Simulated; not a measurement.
Abridged output:

```
Relaxation: its limit of steps is 50 (relax.max_steps)
Pseudopotential: Rb, paw, valence charge 9
Pseudopotential: H, paw, valence charge 1
Pseudopotential: O, paw, valence charge 6
Crystal: 6 atoms, lattice volume = 93.489 Å³
Basis set: ecut = 420 eV, 1823 PW (Γ), exchange–correlation on 54×54×90 points (8 copies of the dense FFT grid, shifted against one another)
Bands: 22, of which v1, the nominal top of the filled ones, is band 16 counted from 1 (15 counted from 0)
Symmetry: 4 space group operations
k-points: 130 of 384
Functional: x = pbesol(κ = 0.804, μ = 0.12345679012345678), c = pbesol(β = 0.046)
SCF iter   1: F=—  HF=-7589.678421 eV  |F-HF|=—  |Δ(HF+E_count)|=         —  Δρ=8.25e-3  dr2=5.33e-2  ethr=1.77e-3  ⟨swp⟩=6.8  Hψ=16582  notcnv=0
SCF iter   2: F=—  HF=-7589.666949 eV  |F-HF|=—  |Δ(HF+E_count)|=   1.15e-2  Δρ=2.99e-3  dr2=4.64e-3  ethr=1.66e-4  ⟨swp⟩=2.0  Hψ=6182  notcnv=0  defer=223
SCF 1 converged in 7 iterations: F = -7589.666228 eV  dr2 = 2.46e-8
relax step   1: F+E_penalty+E_count = -7589.66622799 eV  Δ(F+E_penalty+E_count) = +0.000e0 eV  max|allowed force component| = 4.411e-1 eV/Å  Δτ_max = 0.0000 Å  P = +1.378 GPa  Ω = 93.489 Å³  fix = [a, b, gamma]  reactions: a +2.552, b +2.464 GPa  (7 SCF iters, dr2 threshold 1.00e-7 eV, accepted)
[... steps on the carried basis left out ...]
relax step  14: F+E_penalty+E_count = -7589.67607184 eV  Δ(F+E_penalty+E_count) = -2.453e-5 eV  max|allowed force component| = 9.157e-4 eV/Å  Δτ_max = 0.0018 Å  P = +1.469 GPa  Ω = 94.052 Å³  energy of the carried Pulay correction = -3.708e-5 eV  fix = [a, b, gamma]  reactions: a +2.120, b +2.282 GPa  (8 SCF iters, accepted)
Crystal: 6 atoms, lattice volume = 94.052 Å³
SCF iter   1: F=—  HF=-7589.676088 eV  |F-HF|=—  |Δ(HF+E_count)|=         —  Δρ=1.14e-5  dr2=6.09e-9  ethr=1.91e-7  ⟨swp⟩=4.4  Hψ=25491  notcnv=0
SCF iter   2: F=—  HF=-7589.676090 eV  |F-HF|=—  |Δ(HF+E_count)|=   1.52e-6  Δρ=5.81e-6  dr2=2.62e-9  ethr=1.90e-11  ⟨swp⟩=4.0  Hψ=7273  notcnv=0
SCF 15 converged in 5 iterations: F = -7589.676090 eV  dr2 = 5.36e-13
SCF converged after 5 iterations
Free energy (F): -7589.676090 eV
Internal energy: -7589.676090 eV  (E = F + TS)
E sigma→0 (E₀):  -7589.676090 eV
Fermi energy:    5.486678 eV
--- Forces (eV/Å), atoms counted from 1 ---
  atom   1  Rb     0.00000000     0.00003831    -0.00030267
  atom   2  Rb    -0.00000000    -0.00003831     0.00030267
  atom   3  H     -0.00000000    -0.00026223     0.00080200
  atom   4  H      0.00000000     0.00026223    -0.00080200
  atom   5  O     -0.00000000     0.00025468    -0.00090707
  atom   6  O      0.00000000    -0.00025468     0.00090707
--- Stress (GPa, compression-positive) ---
        2.120481       0.000000      -0.000000
        0.000000       2.282400       0.015117
       -0.000000       0.015117       0.003521
  P = ⅓ Tr σ = 1.4688 GPa (14.688 kbar)
--- Relaxed structure (12 steps of the walk, 11 accepted, 3 SCFs on fresh bases) ---
  cell:  # Å, volume = 94.0521 Å³
    - [3.977449436, -6.915110511819037e-126, -3.379134209772813e-34]
    - [-6.962673614965881e-126, 4.004727625451753, 0.025197130053040456]
    - [-4.986258816679598e-34, 1.4722417019940617, 5.9138670923729215]
  atoms:
    - { symbol: Rb, position: [0.24999999999999997, 0.8252151499316129, 0.2959194633969147] }
    - { symbol: Rb, position: [0.7499999999999999, 0.174784850068387, 0.7040805366030852] }
    - { symbol: H, position: [0.24999999999999997, 0.5221178321720142, 0.9257062747086868] }
    - { symbol: H, position: [0.7499999999999999, 0.47788216782798576, 0.07429372529131285] }
    - { symbol: O, position: [0.24999999999999997, 0.6629181999637714, 0.7704140503112098] }
    - { symbol: O, position: [0.7499999999999999, 0.33708180003622834, 0.22958594968879026] }
```

What was computed, and what are the main results?

RbOH, 6 atoms in the cell, with PBEsol, PAW, 420 eV (scalar-relativistic without spin-orbit coupling). The last SCF converged to F = -7589.676090 eV, or -1264.9460 eV per atom, at a pressure of 1.47 GPa. The total energy compares only with runs of the same code, potentials and settings.

The cells carry an imposed strain or load. Stability against distortions was not tested. The cell was made from RbOH (space group P2_1/m, No. 11; a cell from a computed database, its experimental status unchecked) by this change: biaxial strain −3.43 %, plane normal [001], relaxed out of plane.

Keys are those of the program.
